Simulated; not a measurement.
Start from AgCl in the rock salt structure (space group Fm-3m, No. 225; a = 5.4475 Å). Axes: x, y, z lie along the cube axes.

The values are results of PBEsol (PAW, without spin-orbit coupling), not measurements.

Base values:

| Property | Value |
|---|---|
| Valley order | Γ 0.72 eV; X along ⟨100⟩ 2.13 eV |
| Pressure | 0.00 GPa |

One thing is altered: biaxial strain +2.50 %, plane normal [111], relaxed out of plane (Cartesian); in-plane vectors clamped, the third vector and the atoms free.

**Question.** Predict the new valley order.

**Answer.** The valley order (the lowest conduction-band minima on the path, energy above the VBM, named in the base's zone) changes from Γ 0.72 eV; X along ⟨100⟩ 2.13 eV to Γ 0.67 eV; X along [001] 2.11 eV.

**Question.** What happens to the pressure?

**Answer.** The pressure (mean of the normal stresses, compression positive) goes from zero to -0.43 GPa.

The levels and masses belong to the bands next to the band gap. No phonon test of stability was made.
